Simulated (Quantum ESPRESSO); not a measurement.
Checking a run of Quantum ESPRESSO on IrSe2 (Pnma, 24 atoms in the cell). The aim is a self-consistent single point with DFT, LDA (PZ), plane waves, GBRV 1.5 ultrasoft (LDA) pseudopotentials.

Input as run:

```fortran
&control
 calculation = 'scf',
 outdir = './tmp/',
 pseudo_dir = './',
 tprnfor = .true.,
 tstress = .true.,
/
&system
 ibrav = 0,
 nat = 24,
 ntyp = 2,
 ecutwfc = 20,
 ecutrho = 160,
 occupations = 'smearing',
 smearing = 'mp',
 degauss = 0.0036749,
/
&electrons
 conv_thr = 1e-10,
 mixing_beta = 0.5,
/
ATOMIC_SPECIES
Ir   192.2170  ir_lda_v1.2.uspp.F.UPF
Se    78.9710  se_lda_v1.uspp.F.UPF
CELL_PARAMETERS angstrom
  20.81854800     0.00000000     0.00000000
   0.00000000     3.71830800     0.00000000
   0.00000000     0.00000000     5.89560600
ATOMIC_POSITIONS crystal
Ir    0.42400000    0.25000000    0.92700000
Ir    0.57600000    0.75000000    0.07300000
Ir    0.92400000    0.25000000    0.57300000
Ir    0.07600000    0.75000000    0.42700000
Ir    0.19600000    0.25000000    0.94200000
Ir    0.80400000    0.75000000    0.05800000
Ir    0.69600000    0.25000000    0.55800000
Ir    0.30400000    0.75000000    0.44200000
Se    0.50700000    0.25000000    0.23000000
Se    0.49300000    0.75000000    0.77000000
Se    0.00700000    0.25000000    0.27000000
Se    0.99300000    0.75000000    0.73000000
Se    0.37900000    0.25000000    0.54500000
Se    0.62100000    0.75000000    0.45500000
Se    0.87900000    0.25000000    0.95500000
Se    0.12100000    0.75000000    0.04500000
Se    0.73700000    0.25000000    0.17600000
Se    0.26300000    0.75000000    0.82400000
Se    0.23700000    0.25000000    0.32400000
Se    0.76300000    0.75000000    0.67600000
Se    0.13700000    0.25000000    0.57400000
Se    0.86300000    0.75000000    0.42600000
Se    0.63700000    0.25000000    0.92600000
Se    0.36300000    0.75000000    0.07400000
K_POINTS automatic
1 5 3  0 0 0
```

Log, with long lists cut:

```
     Message from routine setup:
     using ibrav=0 with symmetry is DISCOURAGED, use correct ibrav instead
     G-vector sticks info
     --------------------
     sticks:   dense  smooth     PW     G-vecs:    dense   smooth      PW
   [... lines left out ...]
        22        Se     tau(  22) = (   0.8630000   0.1339542   0.1206390  )
        23        Se     tau(  23) = (   0.6370000   0.0446514   0.2622340  )
        24        Se     tau(  24) = (   0.3630000   0.1339542   0.0209561  )

     number of k points=     6  Methfessel-Paxton smearing, width (Ry)=  0.0037
                       cart. coord. in units 2pi/alat
        k(    1) = (   0.0000000   0.0000000   0.0000000), wk =   0.1333333
        k(    2) = (   0.0000000   0.0000000   1.1770658), wk =   0.2666667
        k(    3) = (   0.0000000   1.1197861   0.0000000), wk =   0.2666667
        k(    4) = (   0.0000000   1.1197861   1.1770658), wk =   0.5333333
        k(    5) = (   0.0000000   2.2395722   0.0000000), wk =   0.2666667
        k(    6) = (   0.0000000   2.2395722   1.1770658), wk =   0.5333333

     Dense  grid:   105263 G-vectors     FFT dimensions: ( 160,  30,  48)

     Smooth grid:    37099 G-vectors     FFT dimensions: ( 120,  24,  32)

     Initial potential from superposition of free atoms

     starting charge     211.9988, renormalised to     216.0000

     negative rho (up, down):  2.885E+00 0.000E+00
     Self-consistent Calculation

     iteration #  1     ecut=    20.00 Ry     beta= 0.50

     negative rho (up, down):  2.488E+00 0.000E+00

     total energy              =   -2139.99610845 Ry
     estimated scf accuracy    <      12.62847741 Ry

     iteration #  2     ecut=    20.00 Ry     beta= 0.50

     negative rho (up, down):  2.618E+00 0.000E+00

     total energy              =   -2142.06037252 Ry
     estimated scf accuracy    <      23.17001911 Ry

     iteration #  3     ecut=    20.00 Ry     beta= 0.50

     negative rho (up, down):  2.618E+00 0.000E+00

     total energy              =   -2145.06145081 Ry
     estimated scf accuracy    <       8.08460042 Ry

   [... 12 blocks of this kind left out ...]

     iteration # 16     ecut=    20.00 Ry     beta= 0.50

     negative rho (up, down):  2.553E+00 0.000E+00

     total energy              =   -2145.75575553 Ry
     estimated scf accuracy    <          1.2E-10 Ry

     iteration # 17     ecut=    20.00 Ry     beta= 0.50

     negative rho (up, down):  2.553E+00 0.000E+00
     End of self-consistent calculation

     the Fermi energy is    11.9320 ev

!    total energy              =   -2145.75575553 Ry
     estimated scf accuracy    <          7.2E-13 Ry
     smearing contrib. (-TS)   =       0.00000325 Ry
     internal energy E=F+TS    =   -2145.75575878 Ry

     convergence has been achieved in  17 iterations

     negative rho (up, down):  2.553E+00 0.000E+00

     Forces acting on atoms (cartesian axes, Ry/au):

     atom    1 type  1   force =     0.00439437    0.00000000    0.00448258
     atom    2 type  1   force =    -0.00439437   -0.00000000   -0.00448258
     atom    3 type  1   force =     0.00439437    0.00000000   -0.00448258
     atom    4 type  1   force =    -0.00439437   -0.00000000    0.00448258
   [... lines left out ...]
     Total force =     0.055351     Total SCF correction =     0.000002
   [... lines left out ...]

     negative rho (up, down):  2.553E+00 0.000E+00
          total   stress  (Ry/bohr**3)                   (kbar)     P=     -320.88
  -0.00219826   0.00000000   0.00000000         -323.37        0.00        0.00
   0.00000000  -0.00213901   0.00000000            0.00     -314.66        0.00
   0.00000000   0.00000000  -0.00220665            0.00        0.00     -324.61

   JOB DONE.
```

Task: Is anything amiss in this input, and did it matter?

Result: The run is not sound. The fault is an energy in the wrong unit. A bare number is read in the key's own unit, and eV, Ry (13.6 eV) and Ha (27.2 eV) lie far apart, so the setting ends up far from the one that was meant. To fix it, convert the value to the unit that the key expects. The run converged in 17 iterations without an error; against the sound input the free energy rises by 557 meV/atom, the pressure goes from -0.56 to -32.09 GPa, the largest force goes from 0.442 to 0.394 eV/Å and the gap on the mesh moves little (0.277 to 0.274 eV).

An input that runs soundly differs in these lines (not the only fix; some lines may just follow from the change or write a value another way):
```diff
- ecutwfc = 20,
- ecutrho = 160,
+ ecutwfc = 40,
+ ecutrho = 320,
```

With that input, the run converged in 17 iterations: free energy E − TS -29207.8549 eV; top of the valence band (on the code's own zero) 11.78 eV; gap on the k-point mesh 0.28 eV; pressure -0.56 GPa; largest force (vector length) 0.442 eV/Å (DFT, LDA (PZ), plane waves, GBRV 1.5 ultrasoft (LDA) pseudopotentials).

On the sound input: the starting cell comes from a database of published, mostly measured structures (it also holds non-ambient and calculated ones), without a prior relaxation at this level. Its lattice was rescaled by a random factor within 2.5 % of one. Spin-orbit coupling is off. Spin polarisation is off.
